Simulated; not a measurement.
GaSe (R3m, No. 160; structure not from a measured cell): enthalpy of formation by level of theory

No measured value is used here.

```tsv
level (code)	value (eV/atom)
LDA	-0.546
PBE	…
PBEsol	-0.556
PBE-D3(BJ)	-0.560
PBE-D4	-0.546
```

**Question.** Complete the blanks.

**Answer.** 
- PBE, value (eV/atom): -0.595

LDA, PBE, PBEsol, PBE-D3(BJ), PBE-D4: the relaxation could not lower the start's symmetry, so the cell can be a saddle point above a distorted one. Each level is taken at its own relaxed cell. The program's density-functional and Hartree–Fock values are scalar-relativistic unless marked +SOC, with PAW data made under PBE.
